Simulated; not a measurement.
System: Sc-vacancy pair (Sc on one host In site, one In site vacant) in zinc-blende InP (charge state -3). The step: one In atom jumps into the vacancy from a nearby In site (Sc-vacancy distance between ideal sites 4.21 Å throughout); the atom moves 3.98 Å along (0.47, 0.47, 0.00) of the unit cell; the moving atom starts with neighbours P at 2.53, 3 P at 2.61 Å and ends with P at 2.54, 3 P at 2.62 Å. DFT values are from the program (plane-wave PAW, 420 eV unless said) in a cell of 64 host sites, spin-restricted, static, with no finite-size correction. The charge state is imposed; whether it is stable for some Fermi level was not computed. Forms of the defect that were not tried may lie lower. For the PBE band: the saddle point's order was not checked.

```json
[
 {"Level": "CHGNet universal potential (has no charge state), its own band", "Forward barrier (eV)": "0.67", "Cost of the band or of the saddle's single point": "-"},
 {"Level": "PBE, one k-point at (0.250, 0.250, 0.250), band relaxed", "Forward barrier (eV)": "1.42", "Cost of the band or of the saddle's single point": "roughly 60 core-minutes"},
 {"Level": "PBE, a 2×2×2 k-point mesh shifted by half a step, same geometries", "Forward barrier (eV)": "1.47", "Cost of the band or of the saddle's single point": "about 3 core-minutes (a rough figure)"},
 {"Level": "r2SCAN at 500 eV, one k-point at (0.250, 0.250, 0.250), same geometries", "Forward barrier (eV)": "___", "Cost of the band or of the saddle's single point": "roughly 120 core-seconds"}
]
```

Q: Fill in the missing entries.

A: 
- r2SCAN at 500 eV, one k-point at (0.250, 0.250, 0.250), same geometries, Forward barrier (eV): 1.58

The program is an electronic-structure code.
